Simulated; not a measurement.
Input and output of a relaxation of the atoms for VFe (P4mm, 2 atoms in the cell) (unnamed code).

Computed with LDA (PW92), default PAW files made with PBE (plane waves; the unnamed code).

The change in words: one atom moved by 0.15 angstrom; relax: default → atoms; relax.f_tol: default → 0.01 eV/Å. Reference geometry:
```xyz
2
Lattice="2.9248 0.0000 0.0000 0.0000 2.9248 0.0000 0.0000 0.0000 2.9248" Properties=species:S:1:pos:R:3 pbc="T T T"
V      1.4624     1.4624     1.4624
Fe     0.0000     0.0000     0.0000
```
Moments meant for the start (each program seeds them in its own way; μB, in the order of the atoms V Fe): 2.0 4.0.

Reference input (self-consistent single point, DFT, LDA (PW92), plane waves, default PAW files made with PBE): basis.ecutwfc = 30.9 Ry; kpoints.mp_grid.grid = 11 11 11; hamiltonian.xc = lda; hamiltonian.pseudopotentials = {kind: paw} (the program's default PAW files); magnetization.spin_polarized = true; scf.occupations.method = gaussian; scf.occupations.width = 0.0073 Ry. This run's input differs from it in these lines:

```diff
@@ -7,3 +7,3 @@
   atoms:
-    - { symbol: V, position: [0.50000000, 0.50000000, 0.50000000], spin: 2.0 }
+    - { symbol: V, position: [0.50000000, 0.50000000, 0.55128500], spin: 2.0 }
     - { symbol: Fe, position: [0.00000000, 0.00000000, 0.00000000], spin: 4.0 }
@@ -24,2 +24,4 @@
     width: 0.0073 Ry
+relax:
+  f_tol: 0.01
 output:
```

Output (repeated stretches shortened):

```
   [... SCF lines of the steps left out ...]
relax step   1: F+E_penalty+E_count = -7280.54329496 eV  Δ(F+E_penalty+E_count) = +0.000e0 eV  max|allowed force component| = 3.442e-1 eV/Å  Δτ_max = 0.0000 Å  (15 SCF iters, dr2 threshold 2.50e-6 eV, accepted)
relax step   2: F+E_penalty+E_count = -7280.54992429 eV  Δ(F+E_penalty+E_count) = -6.629e-3 eV  max|allowed force component| = 2.845e-1 eV/Å  Δτ_max = 0.0106 Å  (8 SCF iters, dr2 threshold 7.40e-6 eV, accepted)
relax step   3: F+E_penalty+E_count = -7280.56722038 eV  Δ(F+E_penalty+E_count) = -1.730e-2 eV  max|allowed force component| = 6.845e-3 eV/Å  Δτ_max = 0.0628 Å  (9 SCF iters, dr2 threshold 5.06e-6 eV, accepted)
relax step   4: F+E_penalty+E_count = -7280.56722054 eV  Δ(F+E_penalty+E_count) = -1.562e-7 eV  max|allowed force component| = 6.855e-3 eV/Å  Δτ_max = 0.0000 Å  (3 SCF iters, accepted)
the relaxation is at rest under the 8 symmetry operations that the run kept from its start: a minimum is not shown …
the relaxation's final electronic state is not compared with the one that a single-point calculation of its input finds at the relaxed geometry …
Stability not checked: this state was not tested for a lower state beside it, because too few of the mixer's solves of this state at the end of the SCF gave a …
Magnetization: 0.8055 μB (14.9028 up, 14.0972 down)
   [... lines left out ...]
Absolute magnetization: 1.4254 μB (∫|ρ↑−ρ↓|, with the PAW one-centre terms)
Free energy (F): -7280.567221 eV
Fermi energy:    17.389835 eV
   [... lines left out ...]
  The stress holds the Pulay correction. Without it, at fixed plane waves, as pw.x and ABINIT print it: P = -24.3289 GPa
--- Relaxed structure (4 steps of the walk, 4 accepted, 0 SCFs on fresh bases) ---
  F+E_penalty+E_count = -7280.56722054 eV   max|allowed force component| = 6.855e-3 eV/Å
  atoms:
    - { symbol: V, position: [0.5, 0.5, 0.5262206027436366] }
    - { symbol: Fe, position: [-3.2923995531802314e-35, 0.0, 0.02506439725636352] }
```

The run converged. 

Summary of the result:
```
Property                                                Result
-----------------------------------------------  -------------
Free energy E − TS (on the zero of these files)  -7280.5672 eV
Fermi level (on the code's own zero)                  17.39 eV
Pressure                                            -24.20 GPa
Largest force (vector length)                       0.007 eV/Å
Size of the cell's spin moment                         0.81 μB
Relaxation steps                                             4
```

The starting cell comes from a database of computed structures (which also holds hypothetical and non-ambient phases and stackings), without a prior relaxation at this level. Its lattice was rescaled by up to half a per cent. For this run, on top of that: one atom moved by 0.15 angstrom. Both moments were started parallel, but the run ended with a small moment on V (−0.22 μB) opposite to that on Fe (1.11 μB). The program warned that a starting moment was not kept. The relaxation keeps the symmetry of its start, so its end need not be a minimum. The unnamed code's pressure includes its estimate of the finite-basis (Pulay) stress.

Cost on one core of a shared machine: roughly 70 s.

Keys are those of the unnamed code.
